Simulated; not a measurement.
Start from TaN in the rock salt structure (space group Fm-3m, No. 225; a = 4.396 Å).

The values are results of r2SCAN (PAW, scalar-relativistic without spin-orbit coupling), earlier PAW set, not measurements.

For the base:

The magnetic state comes out as not spin-polarised and the volume per atom is 10.62 Å³. The largest site moment comes out as 0.00 μB.

One thing is altered: full substitution Ta → V; the structure is relaxed again.

Q: What happens to the magnetic state?

A: The magnetic state changes from not spin-polarised to ferromagnetic.

Q: How does this affect the volume per atom?

A: The volume per atom decreases by 1.97 Å³ (10.62 Å³ → 8.65 Å³).

Q: How does this affect the largest site moment?

A: The largest site moment goes from zero to 0.30 μB.

The magnetic state is the one reached from the starting moments; the real material's order can differ, and small cells can't hold many antiferromagnetic ones. Whether these cells are dynamically stable was not tested. Seeded moments were not kept for Ta → V. Spin-polarised in the final run: VN; the other runs are not. This is not the structure that TaN has at room temperature and ambient pressure.
